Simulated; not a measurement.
This concerns the energy change on adding I to slab B from I (Cmce). Reaction: cell B + I (Cmce) → cell A. The sign is products less reactants.

Cell A: a slab of Pt (fcc, Fm-3m) cut along (111), 16 atoms, hexagonal cell of 4.81 Å (20.1 Å²), symmetry P31m, 11.3 Å thick under 16 Å of vacuum, in-plane vectors held at the crystal's; planes from bottom to top: Pt3 × 5 | I, its two faces unlike (dipole correction applied); added, foreign or displaced atoms, above the top plane: I bound to 3 Pt at 2.74 Å; against B it holds I more, on a cell with three atoms a plane; spin state with PBE: run without spin, k-point mesh 11×11×1.
```yaml
crystal:
  lattice:
    - [4.81347, 0.00000, 0.00000]
    - [2.40673, 4.16858, 0.00000]
    - [0.00000, 0.00000, 27.16582]
  atoms:
    - { symbol: Pt, position: [0.00023, 0.33311, 0.29328] }
    - { symbol: Pt, position: [0.00052, 0.00000, 0.37812] }
    - { symbol: Pt, position: [0.33333, 0.00000, 0.46198] }
    - { symbol: Pt, position: [0.99740, 0.33593, 0.54458] }
    - { symbol: Pt, position: [0.99002, 0.00000, 0.62908] }
    - { symbol: Pt, position: [0.33333, 0.66689, 0.29328] }
    - { symbol: Pt, position: [0.33333, 0.33281, 0.37812] }
    - { symbol: Pt, position: [0.66667, 0.33333, 0.46106] }
    - { symbol: Pt, position: [0.33333, 0.66407, 0.54458] }
    - { symbol: Pt, position: [0.33333, 0.34332, 0.62908] }
    - { symbol: Pt, position: [0.66644, 0.00000, 0.29328] }
    - { symbol: Pt, position: [0.66614, 0.66719, 0.37812] }
    - { symbol: Pt, position: [0.00000, 0.66667, 0.46106] }
    - { symbol: Pt, position: [0.66927, 0.00000, 0.54458] }
    - { symbol: Pt, position: [0.67665, 0.65668, 0.62908] }
    - { symbol: I, position: [0.33333, 0.00000, 0.70937] }
```

Cell B: a slab of Pt (fcc, Fm-3m) cut along (111), 15 atoms, hexagonal cell of 4.81 Å (20.1 Å²), symmetry P-3m1, 9.1 Å thick under 16 Å of vacuum, in-plane vectors held at the crystal's; planes from bottom to top: Pt3 × 5; all atoms within 0.5 Å of the crystal's sites, so no reconstruction; spin state with PBE: run without spin, k-point mesh 11×11×1.
```
Pt
1.0
    4.81347     0.00000     0.00000
    2.40673     4.16858     0.00000
    0.00000     0.00000    25.07636
Pt
15
Cartesian
  0.80224   1.38953   7.98016
  0.00000   0.00000  10.28309
  1.60449   0.00000  12.53818
  0.80224   1.38953  14.79327
  0.00000   0.00000  17.09619
  3.20898   2.77906   7.98016
  2.40673   1.38953  10.28309
  4.01122   1.38953  12.53818
  3.20898   2.77906  14.79327
  2.40673   1.38953  17.09619
  3.20898   0.00000   7.98016
  4.81347   2.77906  10.28309
  1.60449   2.77906  12.53818
  3.20898   0.00000  14.79327
  4.81347   2.77906  17.09619
```

Reference: I (Cmce), 4 atoms in the cell, k-point mesh 10×10×4 on the run's own vectors. Conventional cell: a = 7.348 Å, b = 4.486 Å, c = 9.650 Å, α = 90.00°, β = 90.00°, γ = 90.00°.

All numbers come from an electronic-structure code, plane waves with PAW, the program's default PAW set, cutoff 420 eV, 500 eV for r2SCAN. The structures are at rest with PBE+D3(BJ), within the held lattices; other levels are single points on them. Neutral cells; Fermi-Dirac smearing of at most 0.10 eV in the solids, energies taken to zero width. The lattices are those relaxed with PBE+D3(BJ), so at other levels the solids can be strained, which adds to the spread. A dispersion term (D3(BJ), or D4 for r2SCAN) was computed beside these levels and is taken off wherever the name lacks it. No zero-point or thermal terms. No structure search was made; lower ones may exist. Spin-orbit coupling is left out. No correction for cell size. Cell A has symmetry P31m and got no random move, so less symmetric positions, which may lie lower, weren't tried.

**Question.** What is the computed value (PBE)?

**Answer.** -1.15 eV, for cell B + I (Cmce) → cell A.

**Question.** How does the value move with the functional?

**Answer.** 
```csv
Level,value (eV),less PBE
r2SCAN,-1.38,-0.23
r2SCAN+D4,-1.49,-0.34
```

The levels span 0.34 eV, from r2SCAN+D4 (-1.49) to PBE (-1.15).
